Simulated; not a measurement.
Smallest direct gap on the k points sampled of CsCl-type CsCl at several levels of theory

No measured value is used here.

| level (code) | value (eV) |
|---|---|
| LDA+SOC | 4.79 |
| PBE+SOC | 5.22 |
| r²SCAN+SOC | 5.84 |
| G0W0@HSE06 | 8.48 |

Computed values are for a static lattice. Levels without +SOC have no spin–orbit coupling; where heavier elements are present it shifts gaps, mostly down, and can invert bands.  G0W0@HSE06: GW on a hybrid start was not checked against another program. Values are at the measured cell. Cutoffs differ between the levels. The program's density-functional and Hartree–Fock values are scalar-relativistic unless marked +SOC, with PAW data made under PBE.

The program is a quantum-chemistry and plane-wave code.
